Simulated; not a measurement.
## Step by step: energy change from cell B to cell A (S taken out, in a slab cell with 25 atoms a plane)

Consider the energy change from cell B to cell A (S taken out, in a slab cell with 25 atoms a plane). Reaction: cell B + H2 (gas) → cell A + H2S (gas). A negative value means that the right-hand side lies lower.

A: a layer of WS2 (P6₃/mmc), 74 atoms, hexagonal cell of 15.77 Å (215.4 Å²), symmetry P3m1 within 0.02 Å, 3.3 Å thick under 16 Å of vacuum, in-plane vectors held at the crystal's; planes from bottom to top: S25 | W25 | S24; S missing from the crystal's sites; spin state with PBE: run without spin.

B: a layer of WS2 (P6₃/mmc), 75 atoms, hexagonal cell of 15.77 Å (215.4 Å²), symmetry P-6m2 within 0.02 Å, 3.2 Å thick under 16 Å of vacuum, in-plane vectors held at the crystal's; planes from bottom to top: S25 | W25 | S25; all atoms within 0.5 Å of the crystal's sites, so no reconstruction; spin state with PBE: run without spin.

Method: PAW, neutral cells at 0 K with nuclei at rest, on structures from PBE+D3(BJ). The program runs with its default PAW set. Other levels take these structures. The lattices are those relaxed with PBE+D3(BJ), so at other levels the solids can be strained. Larger cells are relaxed from a start prepared with the learned potential CHGNet, on a coarser mesh till forces fall under 0.03 eV/Å, which some starts already meet. A dispersion term (D3(BJ), or D4 for r2SCAN) was computed beside these levels and is taken off wherever the name lacks it. Spin-orbit coupling is left out. The d electrons get no Hubbard U. Cell A has symmetry P3m1 within 0.02 Å and got no random move, so less symmetric positions, which may lie lower, weren't tried.

Total energies of the cells in eV, at zero smearing width. They compare only within one column; the weights balance every element.

```
cell                                   atoms  weight            PBE
-------------------------------------  -----  ------  -------------
A: WS2(0001) layer with S sites empty     74      +1  -303880.96145
B: WS2(0001) layer                        75      −1  -304785.64281
H2S (gas)                                  3      +1     -934.09414
H2 (gas)                                   2      −1      -31.74439
```

PBE: (-303880.96145) − (-304785.64281) + (-934.09414) − (-31.74439) = 2.332 eV.

What follows from the PBE value: Per mole of the reaction as written, 2.332 eV × 96.485 = 225.0 kJ.
